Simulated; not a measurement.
Base system: ZnS in the zinc blende structure (space group F-43m, No. 216; a = 5.3567 Å).

Now apply this change: hydrostatic tension (pressure −1 GPa).

Levels (PAW): PBEsol (420 eV, no spin-orbit coupling); r2SCAN (500 eV, no spin-orbit coupling); HSE06 (420 eV, no spin-orbit coupling).

At the geometry relaxed with PBEsol, these levels gave the following band gaps, in shuffled order: (a) 2.73 eV, (b) 3.40 eV, (c) 2.03 eV.

**Question.** Match each gap to its level.

**Answer.** (a) r2SCAN; (b) HSE06; (c) PBEsol.

Single points use the geometry relaxed with PBEsol. Load acts through the strain it causes; cell and atoms are relaxed under it. No phonon test of stability was made.
